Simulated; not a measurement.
```
CELL_PARAMETERS angstrom
      0.00000     5.94182     5.94182
      5.95777     0.00000     5.94182
      5.95777     5.94182     0.00000
ATOMIC_POSITIONS crystal
  In 0.00000 0.00000 0.00000
  Al 0.00000 0.00000 0.50000
  Al 0.00000 0.50000 0.00000
  In 0.00000 0.50000 0.50000
  In 0.50000 0.00000 0.00000
  Al 0.50000 0.00000 0.50000
  Al 0.50000 0.50000 0.00000
  In 0.50000 0.50000 0.50000
  As 0.11399 0.13601 0.13601
  As 0.13601 0.11399 0.61399
  As 0.13601 0.61399 0.11399
  As 0.11399 0.63601 0.63601
  As 0.61399 0.13601 0.13601
  As 0.63601 0.11399 0.61399
  As 0.63601 0.61399 0.11399
  As 0.61399 0.63601 0.63601
```

The mixing enthalpy is taken against the end members in the zinc blende type, relaxed in the same cell and mesh.

All values below come from PBE (plane waves to 420 eV, PAW). Scalar-relativistic, without spin–orbit coupling; PBE gaps are too small against experiment. Its k-point mesh 4×4×4, Fermi–Dirac width 0.01 eV.

**Question.** Give the composition and order of this alloy cell, and its volume, bond lengths, mixing enthalpy and gap.

**Answer.** A 16-atom cell of (Al,In)As started in the zinc blende structure, site fractions Al 0.500, In 0.500, short-range order -0.33 in the first shell of the mixed sites (0 is random, a negative value favours unlike neighbours), space group P-4m2 at the end, an ordered arrangement that its symmetry holds.
```
Property                                                                                           Value
----------------------------------------------------------  --------------------------------------------
volume per atom                                                                                 26.29 Å³
As–In bonds                                                 2.653 Å on average, from 2.653 to 2.653 (16)
Al–As bonds                                                 2.502 Å on average, from 2.502 to 2.502 (16)
mixing enthalpy per site of the mixed sublattice                                                  31 meV
departure of the mean lattice parameter from Vegard's line                                        -0.2 %
PBE gap over the mesh and listed points off it                                                   0.49 eV
```
